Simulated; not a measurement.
# Unnamed-code run on MnCuO2 (C2/m, 4 atoms in the cell): self-consistent single point

Computed with LDA (PW92)+U, default PAW files made with PBE (plane waves; the unnamed code).

The input file:

Unnamed-code input:
```yaml
crystal:
  lattice:
    - [2.773682, -1.439153, 0.000000]
    - [2.773682, 1.439153, 0.000000]
    - [-1.411139, 0.000000, 5.672292]
  atoms:
    - { symbol: Mn, position: [0.000000, 0.000000, 0.000000], spin: 4.0 }
    - { symbol: Cu, position: [0.500000, 0.500000, 0.500000] }
    - { symbol: O, position: [0.595040, 0.595040, 0.820030] }
    - { symbol: O, position: [0.404960, 0.404960, 0.179970] }
basis:
  ecutwfc: 420.0
kpoints:
  mp_grid: { grid: [8, 8, 4] }
hamiltonian:
  xc: lda
  pseudopotentials: { kind: paw }
  hubbard:
    sites:
      - { species: Mn, l: d, u_eff: 3.9 }
    projectors: ortho-atomic
magnetization:
  spin_polarized: true
scf:
  occupations: { method: gaussian, width: 0.1 }
output:
  forces: true
  eigenvalues: true
  stress: true
```

Output, abridged:

```
WARN dft: RAYON_NUM_THREADS=1 ignored (pool sized by the plan → 1); use --threads N
Pseudopotentials: kind: paw
Pseudopotential: Mn, paw, valence charge 15
Pseudopotential: Cu, paw, valence charge 19
Pseudopotential: O, paw, valence charge 6
Crystal: 4 atoms, lattice volume = 45.285 Å³
Basis set: ecut = 420 eV, 883 PW (Γ)
Bands: 30, of which v1, the nominal top of the filled ones, is band 23 counted from 1 (22 counted from 0)
Symmetry: 4 space group operations
Space group: C2/m (ITA 12), of the structure as read, at distance tolerance 3.6e-5 Å
Magnetic group: BNS 12.58 (UNI 65), of the structure as read, at distance tolerance 3.6e-5 Å
k-points: 78 of 256
PAW frozen core: Mn, regenerated for the run's functional, and the local potential with it
PAW frozen core: Cu, regenerated for the run's functional, and the local potential with it
PAW frozen core: O, regenerated for the run's functional, and the local potential with it
Initial density: superposition of atomic densities (chi_scale 0.1, normalization cell, long waves kept (reshape's long-wave potential 0.20 eV rms))
Starting moments: Σ|m| = 4 μB on 1 of 4 sites
Initial wavefunctions: pseudopotential atomic-orbital guess
Eigensolver: davidson
Functional: x = slater, c = lda
SCF iter   1: F=—  HF=-11506.085343 eV  |F-HF|=—  |Δ(HF+E_count)|=         —  Δρ=1.11e-1 (↑1.11e-1 ↓7.54e-2)  dr2=1.49e1  dr2_m=2.87e-1  M=4.023 μB ∫|m|=4.346 μB  β_m=1.00  ethr=3.10e-3  ⟨swp⟩=4.7  Hψ=15743  notcnv=0
all-band conjugate gradients solve this SCF's bands
preconditioner: auto → Kerker (q_TF=auto, 2.735 Å⁻¹)
spin=Collinear: Kerker preconditioning applied to the charge; magnetization (m = ρ↑ − ρ↓) channel mixes plain (no charge-response kernel on spin).
SCF iter   2: F=—  HF=-11504.953519 eV  |F-HF|=—  |Δ(HF+E_count)|=    1.13e0  Δρ=4.52e-2 (↑4.52e-2 ↓2.08e-2)  dr2=8.63e-1  dr2_m=1.82e-1  M=4.000 μB ∫|m|=4.290 μB  β_m=1.00  ethr=3.10e-3  ⟨swp⟩=2.8  Hψ=10208  notcnv=0  defer=199
SCF iter   3: F=—  HF=-11504.888719 eV  |F-HF|=—  |Δ(HF+E_count)|=   6.48e-2  Δρ=2.14e-2 (↑2.14e-2 ↓1.44e-2)  dr2=2.88e-1  dr2_m=1.12e-2  M=4.000 μB ∫|m|=4.369 μB  β_m=1.00  ethr=1.88e-3  ⟨swp⟩=2.4  Hψ=7992  notcnv=0  defer=213
SCF iter   4: F=—  HF=-11504.987296 eV  |F-HF|=—  |Δ(HF+E_count)|=   9.86e-2  Δρ=1.34e-2 (↑1.34e-2 ↓1.04e-2)  dr2=1.03e-1  dr2_m=4.72e-3  M=4.000 μB ∫|m|=4.342 μB  β_m=0.30  ethr=6.26e-4  ⟨swp⟩=2.0  Hψ=6478  notcnv=0  defer=212
Mixer restart at iter 4: flushing history
spin-set hold released at iteration 4 (site moments contracting)
SCF iter   5: F=—  HF=-11505.055550 eV  |F-HF|=—  |Δ(HF+E_count)|=   6.83e-2  Δρ=1.10e-2 (↑1.10e-2 ↓7.70e-3)  dr2=6.12e-2  dr2_m=5.01e-3  M=4.000 μB ∫|m|=4.322 μB  β_m=0.65  ethr=2.24e-4  ⟨swp⟩=2.0  Hψ=5104  notcnv=0  defer=212
SCF iter   6: F=—  HF=-11505.151569 eV  |F-HF|=—  |Δ(HF+E_count)|=   9.60e-2  Δρ=5.20e-3 (↑5.20e-3 ↓5.17e-3)  dr2=2.28e-2  dr2_m=1.42e-3  M=4.000 μB ∫|m|=4.261 μB  β_m=0.66  ethr=1.33e-4  ⟨swp⟩=2.2  Hψ=8566  notcnv=0  defer=212
SCF iter   7: F=—  HF=-11505.153190 eV  |F-HF|=—  |Δ(HF+E_count)|=   1.62e-3  Δρ=6.49e-3 (↑6.49e-3 ↓3.99e-3)  dr2=3.71e-2  dr2_m=1.85e-3  M=4.000 μB ∫|m|=4.237 μB  β_m=0.58  ethr=4.95e-5  ⟨swp⟩=2.0  Hψ=9807  notcnv=0  defer=222
SCF iter   8: F=—  HF=-11505.147525 eV  |F-HF|=—  |Δ(HF+E_count)|=   5.67e-3  Δρ=8.75e-4 (↑7.04e-4 ↓8.75e-4)  dr2=1.65e-3  dr2_m=1.29e-4  M=4.000 μB ∫|m|=4.230 μB  β_m=0.79  ethr=4.95e-5  ⟨swp⟩=2.0  Hψ=6544  notcnv=0  defer=224
SCF iter   9: F=—  HF=-11505.147521 eV  |F-HF|=—  |Δ(HF+E_count)|=   3.47e-6  Δρ=3.59e-4 (↑3.32e-4 ↓3.59e-4)  dr2=3.42e-4  dr2_m=1.50e-5  M=4.000 μB ∫|m|=4.225 μB  β_m=0.89  ethr=3.60e-6  ⟨swp⟩=1.3  Hψ=5056  notcnv=0  defer=224
SCF iter  10: F=—  HF=-11505.147445 eV  |F-HF|=—  |Δ(HF+E_count)|=   7.56e-5  Δρ=2.28e-4 (↑2.28e-4 ↓1.79e-4)  dr2=7.02e-5  dr2_m=7.10e-7  M=4.000 μB ∫|m|=4.223 μB  β_m=0.95  ethr=7.43e-7  ⟨swp⟩=2.2  Hψ=6307  notcnv=0  defer=224
SCF iter  11: F=—  HF=-11505.147440 eV  |F-HF|=—  |Δ(HF+E_count)|=   5.14e-6  Δρ=2.17e-4 (↑2.17e-4 ↓1.32e-4)  dr2=3.52e-5  dr2_m=2.84e-6  M=4.000 μB ∫|m|=4.223 μB  β_m=0.80  ethr=1.53e-7  ⟨swp⟩=2.0  Hψ=7278  notcnv=0  defer=221
SCF iter  12: F=—  HF=-11505.147435 eV  |F-HF|=—  |Δ(HF+E_count)|=   5.62e-6  Δρ=8.97e-5 (↑7.84e-5 ↓8.97e-5)  dr2=1.56e-5  dr2_m=8.00e-8  M=4.000 μB ∫|m|=4.223 μB  β_m=0.82  ethr=7.65e-8  ⟨swp⟩=2.1  Hψ=6816  notcnv=0  defer=221
SCF iter  13: F=—  HF=-11505.147433 eV  |F-HF|=—  |Δ(HF+E_count)|=   2.09e-6  Δρ=2.44e-5 (↑2.44e-5 ↓1.75e-5)  dr2=1.40e-6  dr2_m=1.54e-8  M=4.000 μB ∫|m|=4.223 μB  β_m=0.74  ethr=3.40e-8  ⟨swp⟩=1.0  Hψ=4488  notcnv=0  defer=221
SCF iter  14: F=-11505.147432 eV  HF=-11505.147432 eV  |F-HF|=4.53e-10  |Δ(HF+E_count)|=   2.48e-7  Δρ=8.82e-6 (↑8.82e-6 ↓5.23e-6)  dr2=4.67e-8  dr2_m=7.75e-9  M=4.000 μB ∫|m|=4.224 μB  ethr=2.17e-10  ⟨swp⟩=6.9  Hψ=20285  notcnv=0
SCF 1 converged in 14 iterations: F = -11505.147432 eV  dr2 = 4.67e-8
SCF converged after 14 iterations
Magnetization: 4.0000 μB (25.0000 up, 21.0000 down)
Absolute magnetization: 4.2318 μB (∫|ρ↑−ρ↓|, with the PAW one-centre terms)
Spin contamination: 0.1079 ħ² per cell (⟨S²⟩ above its minimum at these occupations)
Per-site moments (μB) at R_I (Å): [(3.3836029354579065, 0.7959784996068467), (-0.036260588188554196, 0.7494620730553596), (-0.0004119479550208001, 0.74946207305536), (-0.00041194795502085484, 0.7494620730553596)]
Free energy (F): -11505.147432 eV
Harris-Foulkes:  -11505.147432 eV  (|F-HF|=4.53e-10)
Internal energy: -11505.147173 eV  (E = F + TS)
E sigma→0 (E₀):  -11505.147303 eV
Entropy (-TS):   -0.000259 eV (-0.065 meV/atom)
Fermi energy:    11.047847 eV
--- Per-component energies (eV) ---
  E_band       = -760.977027
  E_kinetic    = 945.816973
  E_local      = -7581.748618  (includes V_loc(G=0)·N_el)
  E_nonlocal   = 747.369359
  E_hartree    = 3201.466088
  E_xc         = -343.369855
  E_vxc        = -442.603925  (∫ρ·V_xc dr)
  E_hubbard    = 1.573157  (on-site DFT+U / exact-exchange correction)
  E_vhub       = -6.969748  (the Hubbard potential's part of the band-sum identity)
  E_paw        = -3131.897316  (= ΣΔE_a)
  E_vpaw       = -825.788716  (= ΣTr[D̂ρ^β])
  E_aug_tail   = 0.005107  (compensation charges beyond the density's cutoff)
  E_ewald      = -5345.389524
  E_core_change = 1.027456  (= ΣΔE_core)
  E_smearing   = -0.000259  (= −TS)
  E_closure    = -0.000000  (closes the sum)
  Σ components = -11505.147432   (vs F -11505.147432, Δ=0.00e0)
--- Forces (eV/Å), atoms counted from 1 ---
  atom   1  Mn    -0.00000000     0.00000000    -0.00000000
  atom   2  Cu    -0.00000000     0.00000000     0.00000000
  atom   3  O      0.04227498    -0.00000000    -0.38896209
  atom   4  O     -0.04227498     0.00000000     0.38896209
  max |Σ_I F_I| component: 0.00e0 eV/Å
--- Stress (GPa, compression-positive) ---
       -1.162939       0.000000      -0.490217
        0.000000       0.010617      -0.000000
       -0.490215      -0.000000      -6.398621
  P = ⅓ Tr σ = -2.5170 GPa (-25.170 kbar)
  The stress holds the Pulay correction. Without it, at fixed plane waves, as pw.x and ABINIT print it: P = -3.2749 GPa
--- Band table (eV; the first three rows and the last of 156) ---
  k-point 0 ↑: bands = ["-100.3177", "-70.5905", "-58.3419", "-58.0668", "-58.0268", "-39.7545", "-39.7130", "-39.4554", "-9.1051", "-7.5470", "1.9202", "3.4839", "4.2560", "5.9509", "6.1525", "6.7156", "6.8846", "7.4346", "7.9827", "8.0564", [...]
  k-point 1 ↑: bands = ["-100.3177", "-70.5905", "-58.3420", "-58.0668", "-58.0268", "-39.7545", "-39.7130", "-39.4554", "-9.0298", "-7.6648", "2.2614", "3.5108", "4.2929", "5.7559", "6.0560", "6.1602", "6.9086", "7.5368", "7.5634", "7.8037", [...]
  k-point 2 ↑: bands = ["-100.3177", "-70.5905", "-58.3420", "-58.0668", "-58.0268", "-39.7545", "-39.7130", "-39.4554", "-8.9406", "-7.7956", "2.7207", "3.5496", "4.3318", "5.0336", "6.0061", "6.1702", "7.0334", "7.2910", "7.2965", "7.8275", [...]
  k-point 77 ↓: bands = ["-100.3661", "-66.4298", "-58.3998", "-58.1182", "-58.0637", "-35.8923", "-35.8507", "-35.1465", "-7.8034", "-7.7453", "4.0621", "4.0878", "5.6735", "6.1423", "6.3946", "6.7707", "7.9873", "9.2597", "9.2861", "9.5384", [...]
Occupation matrices written to occupation_matrices
```

The run converged in 14 iterations.

The starting cell comes from a database of computed structures (which also holds hypothetical and non-ambient phases and stackings), without a prior relaxation at this level. Its lattice was rescaled by up to half a per cent. With one magnetic atom in the cell only a parallel order is possible. With U or open f shells several self-consistent states can exist. The unnamed code's pressure includes its estimate of the finite-basis (Pulay) stress. Without the estimate this run gives -3.27 GPa.

These are the values that this program gave, and no reference: magnets with a U can end in a higher state.
